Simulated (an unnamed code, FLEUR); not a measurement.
An unnamed-code input for a self-consistent single point of Ti₃In (Fm-3m, 4 atoms in the cell) (DFT, PBEsol, plane waves, PAW files made with PBE):

Unnamed-code input:
```yaml
crystal:
  lattice:
    - [0.00000000, 3.25463900, 3.25463900]
    - [3.25463900, 0.00000000, 3.25463900]
    - [3.25463900, 3.25463900, 0.00000000]
  atoms:
    - { symbol: Ti, position: [0.75000000, 0.75000000, 0.75000000] }
    - { symbol: Ti, position: [0.25000000, 0.25000000, 0.25000000] }
    - { symbol: Ti, position: [0.00000000, 0.00000000, 0.00000000], spin: 1.0 }
    - { symbol: In, position: [0.50000000, 0.50000000, 0.50000000] }
kpoints:
  mp_grid:
    grid: [8, 8, 8]
hamiltonian:
  xc: pbesol
  pseudopotentials:
    paw: { folder: ./paw }
    kind: paw
magnetization:
  spin_polarized: true
scf:
  occupations:
    method: fermi_dirac
    width: 0.1
output:
  forces: true
  eigenvalues: true
  stress: true
```

Task: Write the same calculation as an input for FLEUR.

Result: This is the input that was run; spellings and numerical settings could be chosen otherwise.

Input of the input generator:

```
Ti3In crystal
&input film=f /
0.0000000000 6.1503763445 6.1503763445
6.1503763445 0.0000000000 6.1503763445
6.1503763445 6.1503763445 0.0000000000
1.0
1.0 1.0 1.0

4
22 0.7500000000 0.7500000000 0.7500000000 : 0.00
22 0.2500000000 0.2500000000 0.2500000000 : 0.00
22 0.0000000000 0.0000000000 0.0000000000 : 1.00
49 0.5000000000 0.5000000000 0.5000000000 : 0.00

&comp jspins=2 /
&exco xctyp='PBEs' /
&kpt div1=8 div2=8 div3=8 gamma=t /
&end /
```

```xml
<?xml version="1.0" encoding="UTF-8" standalone="no"?>
<fleurInput fleurInputVersion="0.39">
   <comment>
      Ti3In crystal                                                                                       
   </comment>
   <calculationSetup>
      <cutoffs Kmax="4.0" Gmax="14.0" GmaxXC="14.0" numbands="0"/>
      <scfLoop itmax="80" minDistance="0.00001" maxIterBroyd="99" imix="Anderson" alpha="0.05" precondParam="0.0" spinf="2.0"/>
      <coreElectrons ctail="T" frcor="F" kcrel="0" coretail_lmax="0"/>
      <xcFunctional name="PBEs" relativisticCorrections="F"/>
      <magnetism jspins="2"/>
      <soc l_soc="F" theta="0.0" phi="0.0" spav="F"/>
      <expertModes spex="0" secvar="F"/>
      <geometryOptimization l_f="T" forcealpha="1.0" forcemix="BFGS" epsdisp="0.00001" epsforce="0.00001"/>
      <ldaU l_linMix="F" mixParam="0.05" spinf="1.0"/>
   </calculationSetup>
   <cell>
      <bzIntegration valenceElectrons="49.0" mode="hist" fermiSmearingEnergy="0.00367493">
         <kPointListSelection listName="default-1"/>
         <!-- k-points included here -->
         <xi:include xmlns:xi="http://www.w3.org/2001/XInclude" href="kpts.xml"> </xi:include>
      </bzIntegration>
      <!-- symmetry operations included here -->
      <xi:include xmlns:xi="http://www.w3.org/2001/XInclude" href="sym.xml"> </xi:include>
      <bulkLattice scale="1.0">
         <bravaisMatrix>
            <row-1>    0.0000000000000000     6.1503763444999997     6.1503763444999997</row-1>
            <row-2>    6.1503763444999997     0.0000000000000000     6.1503763444999997</row-2>
            <row-3>    6.1503763444999997     6.1503763444999997     0.0000000000000000</row-3>
         </bravaisMatrix>
      </bulkLattice>
   </cell>
   <atomSpecies>
      <species name="Titanium (Ti)" element="Ti" atomicNumber="22">
         <mtSphere radius="2.54" gridPoints="877" logIncrement="0.014"/>
         <atomicCutoffs lmax="10" lnonsphr="8"/>
         <electronConfig flipSpins="F">
            <coreConfig>(1s1/2) (2s1/2) (2p1/2) (2p3/2)</coreConfig>
            <valenceConfig>(3s1/2) (3p1/2) (3p3/2) (4s1/2) (3d3/2) (3d5/2)</valenceConfig>
            <stateOccupation state="(3d3/2)" spinUp="0.4" spinDown="0.4"/>
            <stateOccupation state="(3d5/2)" spinUp="0.6" spinDown="0.6"/>
         </electronConfig>
         <energyParameters s="4" p="4" d="3" f="4"/>
         <lo type="SCLO" l="0" n="3" eDeriv="0"/>
         <lo type="SCLO" l="1" n="3" eDeriv="0"/>
      </species>
      <species name="Titanium (1.000" element="Ti" atomicNumber="22">
         <mtSphere radius="2.54" gridPoints="877" logIncrement="0.014"/>
         <atomicCutoffs lmax="10" lnonsphr="8"/>
         <electronConfig flipSpins="F">
            <coreConfig>(1s1/2) (2s1/2) (2p1/2) (2p3/2)</coreConfig>
            <valenceConfig>(3s1/2) (3p1/2) (3p3/2) (4s1/2) (3d3/2) (3d5/2)</valenceConfig>
            <stateOccupation state="(3d3/2)" spinUp="0.4" spinDown="0.4"/>
            <stateOccupation state="(3d5/2)" spinUp="1.1" spinDown="0.1"/>
         </electronConfig>
         <energyParameters s="4" p="4" d="3" f="4"/>
         <lo type="SCLO" l="0" n="3" eDeriv="0"/>
         <lo type="SCLO" l="1" n="3" eDeriv="0"/>
      </species>
      <species name="Indium (In)" element="In" atomicNumber="49">
         <mtSphere radius="2.54" gridPoints="877" logIncrement="0.015"/>
         <atomicCutoffs lmax="10" lnonsphr="8"/>
         <electronConfig flipSpins="F">
            <coreConfig>(1s1/2) (2s1/2) (2p1/2) (2p3/2) (3s1/2) (3p1/2) (3p3/2) (4s1/2) (3d3/2) (3d5/2) (4p1/2) (4p3/2)</coreConfig>
            <valenceConfig>(5s1/2) (4d3/2) (4d5/2) (5p1/2) (5p3/2)</valenceConfig>
            <stateOccupation state="(5p1/2)" spinUp="0.1666666667" spinDown="0.1666666667"/>
            <stateOccupation state="(5p3/2)" spinUp="0.3333333333" spinDown="0.3333333333"/>
         </electronConfig>
         <energyParameters s="5" p="5" d="5" f="4"/>
         <lo type="SCLO" l="2" n="4" eDeriv="0"/>
      </species>
   </atomSpecies>
   <atomGroups>
      <atomGroup species="Titanium (Ti)">
         <relPos label="                   1">-1.000/4.000 -1.000/4.000 -1.000/4.000</relPos>
         <relPos label="                   2">1.000/4.000 1.000/4.000 1.000/4.000</relPos>
         <force calculate="T" relaxXYZ="TTT"/>
      </atomGroup>
      <atomGroup species="Titanium (1.000">
         <relPos label="                   3">.0000000000 .0000000000 .0000000000</relPos>
         <force calculate="T" relaxXYZ="TTT"/>
      </atomGroup>
      <atomGroup species="Indium (In)">
         <relPos label="                   4">1.000/2.000 1.000/2.000 1.000/2.000</relPos>
         <force calculate="T" relaxXYZ="TTT"/>
      </atomGroup>
   </atomGroups>
   <output dos="F" band="F" slice="F">
      <checks vchk="F" cdinf="F"/>
      <bandDOS minEnergy="-.5*Htr" maxEnergy="0.5*Htr" sigma="0.015" storeEVData="T"/>
      <vacuumDOS vacdos="F" integ="F" star="F" nstars="0" locx1="0.0" locy1="0.0" locx2="0.0" locy2="0.0" nstm="0" tworkf="0.0"/>
      <unfoldingBand unfoldBand="F" supercellX="1" supercellY="1" supercellZ="1"/>
      <plotting iplot="0" polar="F">
         <plot TwoD="T" vec1="  1.0  0.0  0.0" vec2="  0.0  1.0  0.0" vec3="  0.0  0.0  1.0" zero="  0.0  0.0  0.0" file="plot"/>
      </plotting>
      <chargeDensitySlicing numkpt="0" minEigenval="0.0" maxEigenval="0.0" nnne="0" pallst="F"/>
      <specialOutput eonly="F"/>
      <magneticCircularDichroism mcd="F" energyLo="-10.0" energyUp="0.0"/>
   </output>
  <!-- We include the file relax.xml here to enable relaxations (see documentation) -->
  <xi:include xmlns:xi="http://www.w3.org/2001/XInclude" href="relax.xml"> <xi:fallback/> </xi:include>
</fleurInput>
```

Basis settings and potentials, where a program has them, do not carry over. This input uses DFT, PBEsol, all-electron FLAPW (FLEUR), scalar-relativistic valence. Both were run: size of the net moment 0.36 μB/atom in the unnamed code and 0.36 in FLEUR.

On the unnamed code: the starting cell comes from a database of computed structures (which also holds hypothetical and non-ambient phases and stackings), without a prior relaxation at this level. For this run, on top of that: lattice scaled by 0.98. The starting moment was set on one of the three Ti atoms; all three ended with parallel moments. Antiparallel orders are possible too and were not compared here.

On FLEUR: the starting cell comes from a database of computed structures (which also holds hypothetical and non-ambient phases and stackings), without a prior relaxation at this level. For this run, on top of that: lattice scaled by 0.98. The start and the resulting parallel order of the Ti moments are the same as in the unnamed code. Values depend on the basis (sphere radii, cutoffs, local orbitals), which need not be converged.
